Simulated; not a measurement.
Subject: the energy of the reaction as written. Reaction: 4 cell B + 1/2 H2 (gas) → cell A. The sign is products less reactants.

Cell A: a slab of Ir (fcc, Fm-3m) cut along (111), 21 atoms, hexagonal cell of 5.48 Å (26.0 Å²), symmetry P3m1 within 0.02 Å, 9.9 Å thick under 16 Å of vacuum, in-plane vectors held at the crystal's; planes from bottom to top: Ir4 × 5 | H, its two faces unlike (dipole correction applied); added, foreign or displaced atoms, above the top plane: H bound to 3 Ir at 1.90 Å; spin state with PBE: run without spin, k-point mesh 10×10×1.
```
Ir20H
1.0
    5.47502     0.00000     0.00000
    2.73751     4.74151     0.00000
    0.00000     0.00000    25.84828
Ir H
20 1
Direct
  0.83333   0.33333   0.31129
  0.33351   0.33298   0.31126
  0.83298   0.83351   0.31126
  0.33351   0.83351   0.31126
  0.00000   0.00000   0.39597
  0.50000   0.00000   0.39604
  0.00000   0.50000   0.39597
  0.50000   0.50000   0.39597
  0.16691   0.16655   0.48217
  0.66655   0.16655   0.48217
  0.16667   0.66667   0.48221
  0.66655   0.66691   0.48217
  0.83333   0.33333   0.56846
  0.33329   0.33341   0.56841
  0.83341   0.83329   0.56841
  0.33329   0.83329   0.56841
  0.99706   0.00589   0.65396
  0.50000   0.00000   0.65295
  0.99706   0.49706   0.65396
  0.50589   0.49706   0.65396
  0.16667   0.66667   0.69313
```

Cell B: a slab of Ir (fcc, Fm-3m) cut along (111), 5 atoms, hexagonal cell of 2.74 Å (6.5 Å²), symmetry P-3m1 within 0.02 Å, 8.8 Å thick under 16 Å of vacuum, in-plane vectors held at the crystal's; planes from bottom to top: Ir × 5; all atoms within 0.5 Å of the crystal's sites, in a cell too small to show a reconstruction; spin state with PBE: run without spin, k-point mesh 19×19×1.
```xyz
5
Lattice="2.7375 0.0000 0.0000 1.3688 2.3708 0.0000 0.0000 0.0000 24.9407" Properties=species:S:1:pos:R:3 pbc="T T T"
Ir     2.7375     1.5805     8.0510
Ir     0.0000     0.0000    10.2403
Ir     1.3688     0.7903    12.4703
Ir     2.7375     1.5805    14.7004
Ir     0.0000     0.0000    16.8897
```

Reference: an isolated H2 molecule (singlet) in a box of 11 × 11 × 13 Å.

Plane-wave PAW calculations with the program, its PAW set soft_1, cutoff 420 eV, 500 eV for r2SCAN. The structures are at rest with PBE, within the held lattices; other levels are single points on them. Neutral cells; Fermi-Dirac smearing of at most 0.10 eV in the solids, energies taken to zero width. The lattices are those relaxed with PBE, so at other levels the solids can be strained, which adds to the spread. Larger cells are relaxed from a start prepared with the learned potential CHGNet till forces fall under 0.03 eV/Å, which some starts already meet. A dispersion term (D3(BJ), or D4 for r2SCAN) was computed beside these levels and is taken off wherever the name lacks it. Nuclei at rest; no vibrational terms. The structures are the rest points that the relaxations reached, not proven lowest. The runs are scalar-relativistic, without spin-orbit coupling. No correction for cell size. The cells' k-point meshes differ in density, so the last digit is unsettled. Cell A has symmetry P3m1 within 0.02 Å and got no random move, so less symmetric positions, which may lie lower, weren't tried.

### Question
What is the computed value (r2SCAN)?

### Answer
-0.53 eV, for 4 cell B + 1/2 H2 (gas) → cell A.

### Question
List the value at the remaining levels and say how far they part.

### Answer
```csv
Functional,value (eV),less r2SCAN
PBE,-0.47,0.06
```

The two levels part by 0.06 eV, with r2SCAN giving the more negative value.
